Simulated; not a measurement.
Worked example: self-consistent single point of TiO₂ (I4_1/amd, 6 atoms in the cell) in the unnamed code.

Computed with PBE, PAW files (plane waves; the unnamed code).

```
TiO2
1.0
   -1.85439     1.85439     4.71376
    1.85439    -1.85439     4.71376
    1.85439     1.85439    -4.71376
Ti O
2 4
Direct
  0.00000   0.00000   0.00000
  0.75000   0.25000   0.50000
  0.95715   0.45715   0.50000
  0.20715   0.20715   0.00000
  0.79285   0.79285   0.00000
  0.54285   0.04285   0.50000
```

Reference input (self-consistent single point, DFT, HSE06, plane waves, PAW files made with PBE): basis.ecutwfc = 420 eV; kpoints.mp_grid.grid = 5 5 5; kpoints.mp_grid.shift = 0.5 0.5 0.5; hamiltonian.xc = hse06; hamiltonian.pseudopotentials = {kind: paw} (the program's default PAW files); scf.occupations.method = fixed. This run's input differs from it in these lines:

Unnamed-code input:
```diff
@@ -17,3 +17,3 @@
 hamiltonian:
-  xc: hse06
+  xc: pbe
   pseudopotentials: { paw: { folder: ./paw }, kind: paw }
```

Output (repeated stretches shortened):

```
SCF iter   1: F=—  HF=-7277.896973 eV  |F-HF|=—  |Δ(HF+E_count)|=         —  Δρ=7.19e-2  dr2=3.51e0  ethr=3.10e-3  ⟨swp⟩=3.6  Hψ=1760  notcnv=0  defer=39
all-band conjugate gradients solve this SCF's bands
preconditioner: auto → none
SCF iter   2: F=—  HF=-7277.527302 eV  |F-HF|=—  |Δ(HF+E_count)|=   3.70e-1  Δρ=6.54e-2  dr2=2.18e0  ethr=3.10e-3  ⟨swp⟩=2.1  Hψ=1049  notcnv=0  defer=33
SCF iter   3: F=—  HF=-7277.345169 eV  |F-HF|=—  |Δ(HF+E_count)|=   1.82e-1  Δρ=3.52e-2  dr2=8.53e-1  ethr=3.10e-3  ⟨swp⟩=2.5  Hψ=888  notcnv=0  defer=47
   [... lines left out ...]
SCF iter   6: F=—  HF=-7277.245328 eV  |F-HF|=—  |Δ(HF+E_count)|=   8.01e-4  Δρ=6.04e-4  dr2=2.38e-4  ethr=1.38e-5  ⟨swp⟩=2.0  Hψ=795  notcnv=0  defer=71
SCF iter   7: F=—  HF=-7277.245334 eV  |F-HF|=—  |Δ(HF+E_count)|=   5.34e-6  Δρ=3.86e-5  dr2=4.24e-7  ethr=4.96e-7  ⟨swp⟩=2.1  Hψ=835  notcnv=0  defer=72
SCF iter   8: F=—  HF=-7277.245102 eV  |F-HF|=—  |Δ(HF+E_count)|=   2.32e-4  Δρ=1.18e-5  dr2=4.90e-8  ethr=2.08e-10  ⟨swp⟩=10.6  Hψ=2786  notcnv=0
SCF iter   9: F=-7277.245102 eV  HF=-7277.245102 eV  |F-HF|=1.26e-9  |Δ(HF+E_count)|=   1.41e-8  Δρ=1.79e-6  dr2=1.33e-9  ethr=1.02e-10  ⟨swp⟩=1.4  Hψ=1734  notcnv=0
SCF 1 converged in 9 iterations: F = -7277.245102 eV  dr2 = 1.33e-9
Free energy (F): -7277.245102 eV
Internal energy: -7277.245102 eV  (E = F + TS)
E sigma→0 (E₀):  -7277.245102 eV
Fermi energy:    7.834335 eV
--- Forces (eV/Å), atoms counted from 1 ---
  atom   1  Ti     0.00000000    -0.00000000    -0.00000000
  atom   2  Ti     0.00000000     0.00000000     0.00000000
  atom   3  O     -0.00000000     0.00000000     0.39532609
  atom   4  O      0.00000000    -0.00000000     0.39532609
  atom   5  O      0.00000000    -0.00000000    -0.39532609
  atom   6  O     -0.00000000     0.00000000    -0.39532609
--- Stress (GPa, compression-positive) ---
       17.958523      -0.000000       0.000000
       -0.000000      17.958523      -0.000000
        0.000000      -0.000000      18.690526
  P = ⅓ Tr σ = 18.2025 GPa (182.025 kbar)
  The stress holds the Pulay correction. Without it, at fixed plane waves, as pw.x and ABINIT print it: P = 17.7951 GPa
```

The run converged in 9 iterations. Against the reference run the pressure goes from 11.03 to 18.20 GPa, the largest force goes from 0.159 to 0.395 eV/Å and the gap on the mesh goes from 3.908 to 2.375 eV.

The starting cell comes from a database of computed structures (which also holds hypothetical and non-ambient phases and stackings), without a prior relaxation at this level. Its lattice was rescaled by a random factor within 2.5 % of one. With a pressure of about 18 GPa the cell is away from its equilibrium volume at this level. The unnamed code's pressure includes its estimate of the finite-basis (Pulay) stress. The shifted mesh does not hold Γ, so a gap read on it misses any band edge there.
